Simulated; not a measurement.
Start of a relaxation of (BaTiO3)3/(NaTaO3)7 cubic perovskite (001) superlattice on NaTaO3 (BaTiO3 and NaTaO3 held in this type, which need not be the stable form; untilted, as the cell's symmetry holds it, where a distortion can lie lower):

```yaml
crystal:
  lattice:
    - [3.97704, 0.00000, 0.00000]
    - [0.00000, 3.97704, 0.00000]
    - [0.00000, 0.00000, 40.07622]
  atoms:
    - { symbol: Ba, position: [0.00000, 0.00000, 0.00000] }
    - { symbol: O, position: [0.50000, 0.50000, 0.00000] }
    - { symbol: Ti, position: [0.50000, 0.50000, 0.05089] }
    - { symbol: O, position: [0.50000, 0.00000, 0.05089] }
    - { symbol: O, position: [0.00000, 0.50000, 0.05089] }
    - { symbol: Ba, position: [0.00000, 0.00000, 0.10178] }
    - { symbol: O, position: [0.50000, 0.50000, 0.10178] }
    - { symbol: Ti, position: [0.50000, 0.50000, 0.15267] }
    - { symbol: O, position: [0.50000, 0.00000, 0.15267] }
    - { symbol: O, position: [0.00000, 0.50000, 0.15267] }
    - { symbol: Ba, position: [0.00000, 0.00000, 0.20356] }
    - { symbol: O, position: [0.50000, 0.50000, 0.20356] }
    - { symbol: Ti, position: [0.50000, 0.50000, 0.25445] }
    - { symbol: O, position: [0.50000, 0.00000, 0.25445] }
    - { symbol: O, position: [0.00000, 0.50000, 0.25445] }
    - { symbol: Na, position: [0.00000, 0.00000, 0.30470] }
    - { symbol: O, position: [0.50000, 0.50000, 0.30470] }
    - { symbol: Ta, position: [0.50000, 0.50000, 0.35432] }
    - { symbol: O, position: [0.50000, 0.00000, 0.35432] }
    - { symbol: O, position: [0.00000, 0.50000, 0.35432] }
    - { symbol: Na, position: [0.00000, 0.00000, 0.40394] }
    - { symbol: O, position: [0.50000, 0.50000, 0.40394] }
    - { symbol: Ta, position: [0.50000, 0.50000, 0.45356] }
    - { symbol: O, position: [0.50000, 0.00000, 0.45356] }
    - { symbol: O, position: [0.00000, 0.50000, 0.45356] }
    - { symbol: Na, position: [0.00000, 0.00000, 0.50318] }
    - { symbol: O, position: [0.50000, 0.50000, 0.50318] }
    - { symbol: Ta, position: [0.50000, 0.50000, 0.55280] }
    - { symbol: O, position: [0.50000, 0.00000, 0.55280] }
    - { symbol: O, position: [0.00000, 0.50000, 0.55280] }
    - { symbol: Na, position: [0.00000, 0.00000, 0.60242] }
    - { symbol: O, position: [0.50000, 0.50000, 0.60242] }
    - { symbol: Ta, position: [0.50000, 0.50000, 0.65203] }
    - { symbol: O, position: [0.50000, 0.00000, 0.65203] }
    - { symbol: O, position: [0.00000, 0.50000, 0.65203] }
    - { symbol: Na, position: [0.00000, 0.00000, 0.70165] }
    - { symbol: O, position: [0.50000, 0.50000, 0.70165] }
    - { symbol: Ta, position: [0.50000, 0.50000, 0.75127] }
    - { symbol: O, position: [0.50000, 0.00000, 0.75127] }
    - { symbol: O, position: [0.00000, 0.50000, 0.75127] }
    - { symbol: Na, position: [0.00000, 0.00000, 0.80089] }
    - { symbol: O, position: [0.50000, 0.50000, 0.80089] }
    - { symbol: Ta, position: [0.50000, 0.50000, 0.85051] }
    - { symbol: O, position: [0.50000, 0.00000, 0.85051] }
    - { symbol: O, position: [0.00000, 0.50000, 0.85051] }
    - { symbol: Na, position: [0.00000, 0.00000, 0.90013] }
    - { symbol: O, position: [0.50000, 0.50000, 0.90013] }
    - { symbol: Ta, position: [0.50000, 0.50000, 0.94975] }
    - { symbol: O, position: [0.50000, 0.00000, 0.94975] }
    - { symbol: O, position: [0.00000, 0.50000, 0.94975] }
```

Computed with PBE (plane waves to 420 eV, PAW). Scalar-relativistic, without spin–orbit coupling; the runs are not spin-polarised. Its k-point mesh 9×9×1, Fermi–Dirac width 0.05 eV.

Held fixed: cell quantities a, b, angles; free forces relaxed under 0.02 eV/Å.

Problem. What does it relax into, and how much energy is released?

Solution. The energy falls by 1.362 eV, and the end has space group P4mm, which the start had and the run cannot lower.

```yaml
crystal:
  lattice:
    - [3.97704, 0.00000, 0.00000]
    - [0.00000, 3.97704, 0.00000]
    - [0.00000, 0.00000, 40.60654]
  atoms:
    - { symbol: Ba, position: [0.00000, 0.00000, 0.00206] }
    - { symbol: O, position: [0.50000, 0.50000, 0.99383] }
    - { symbol: Ti, position: [0.50000, 0.50000, 0.05483] }
    - { symbol: O, position: [0.50000, 0.00000, 0.04930] }
    - { symbol: O, position: [0.00000, 0.50000, 0.04930] }
    - { symbol: Ba, position: [0.00000, 0.00000, 0.10590] }
    - { symbol: O, position: [0.50000, 0.50000, 0.09913] }
    - { symbol: Ti, position: [0.50000, 0.50000, 0.15958] }
    - { symbol: O, position: [0.50000, 0.00000, 0.15380] }
    - { symbol: O, position: [0.00000, 0.50000, 0.15380] }
    - { symbol: Ba, position: [0.00000, 0.00000, 0.21035] }
    - { symbol: O, position: [0.50000, 0.50000, 0.20390] }
    - { symbol: Ti, position: [0.50000, 0.50000, 0.26311] }
    - { symbol: O, position: [0.50000, 0.00000, 0.25754] }
    - { symbol: O, position: [0.00000, 0.50000, 0.25754] }
    - { symbol: Na, position: [0.00000, 0.00000, 0.30455] }
    - { symbol: O, position: [0.50000, 0.50000, 0.30788] }
    - { symbol: Ta, position: [0.50000, 0.50000, 0.35762] }
    - { symbol: O, position: [0.50000, 0.00000, 0.35702] }
    - { symbol: O, position: [0.00000, 0.50000, 0.35702] }
    - { symbol: Na, position: [0.00000, 0.00000, 0.40604] }
    - { symbol: O, position: [0.50000, 0.50000, 0.40602] }
    - { symbol: Ta, position: [0.50000, 0.50000, 0.45543] }
    - { symbol: O, position: [0.50000, 0.00000, 0.45490] }
    - { symbol: O, position: [0.00000, 0.50000, 0.45490] }
    - { symbol: Na, position: [0.00000, 0.00000, 0.50461] }
    - { symbol: O, position: [0.50000, 0.50000, 0.50399] }
    - { symbol: Ta, position: [0.50000, 0.50000, 0.55336] }
    - { symbol: O, position: [0.50000, 0.00000, 0.55285] }
    - { symbol: O, position: [0.00000, 0.50000, 0.55285] }
    - { symbol: Na, position: [0.00000, 0.00000, 0.60268] }
    - { symbol: O, position: [0.50000, 0.50000, 0.60196] }
    - { symbol: Ta, position: [0.50000, 0.50000, 0.65132] }
    - { symbol: O, position: [0.50000, 0.00000, 0.65081] }
    - { symbol: O, position: [0.00000, 0.50000, 0.65081] }
    - { symbol: Na, position: [0.00000, 0.00000, 0.70062] }
    - { symbol: O, position: [0.50000, 0.50000, 0.69992] }
    - { symbol: Ta, position: [0.50000, 0.50000, 0.74929] }
    - { symbol: O, position: [0.50000, 0.00000, 0.74877] }
    - { symbol: O, position: [0.00000, 0.50000, 0.74877] }
    - { symbol: Na, position: [0.00000, 0.00000, 0.79834] }
    - { symbol: O, position: [0.50000, 0.50000, 0.79786] }
    - { symbol: Ta, position: [0.50000, 0.50000, 0.84730] }
    - { symbol: O, position: [0.50000, 0.00000, 0.84675] }
    - { symbol: O, position: [0.00000, 0.50000, 0.84675] }
    - { symbol: Na, position: [0.00000, 0.00000, 0.89513] }
    - { symbol: O, position: [0.50000, 0.50000, 0.89580] }
    - { symbol: Ta, position: [0.50000, 0.50000, 0.94569] }
    - { symbol: O, position: [0.50000, 0.00000, 0.94487] }
    - { symbol: O, position: [0.00000, 0.50000, 0.94487] }
```
